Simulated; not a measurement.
```xyz
13
Lattice="17.0000 0.0000 0.0000 0.0000 17.0000 0.0000 0.0000 0.0000 2.6380" Properties=species:S:1:pos:R:3 pbc="T T T"
Co     5.7860     5.7860     0.0000
Co     5.6412     8.5000     0.0000
Co     5.7860    11.2140     0.0000
Al     7.0995     7.0995     1.3190
Al     7.0995     9.9005     1.3190
Co     8.5000     5.6412     0.0000
Co     8.5000     8.5000     0.0000
Co     8.5000    11.3588     0.0000
Al     9.9005     7.0995     1.3190
Al     9.9005     9.9005     1.3190
Co    11.2140     5.7860     0.0000
Co    11.3588     8.5000     0.0000
Co    11.2140    11.2140     0.0000
```

Level of theory: PBE (plane waves to 420 eV, PAW). Mesh 1×1×22. No spin polarisation, so a magnetic state wasn't tested. Periodic along z alone, with about 11 Å of vacuum beside it. A model structure. Only distortions within the start's symmetry and period were free. Buckling under compression is shut out by symmetry and the short period.

Problem. Say what this body is, and give its properties.

Solution. Bare CoAl wire along [100], square section, 13 atoms a period. An idealised model, cut from the bulk lattice.
```
Property                                                                                                              Result
--------------------------------------------------------------------  ------------------------------------------------------
largest distance between nuclei across the axis                                                                       7.68 Å
PBE gap                                                                                                 none (under 0.01 eV)
crossings of the Fermi level between Γ and the zone edge (49 points)  16, each for both spins (ideal conductance 16 × 2e²/h)
work function (PBE)                                                                                                  4.23 eV
axial stiffness dF/dε                                                                                                  77 nN
```
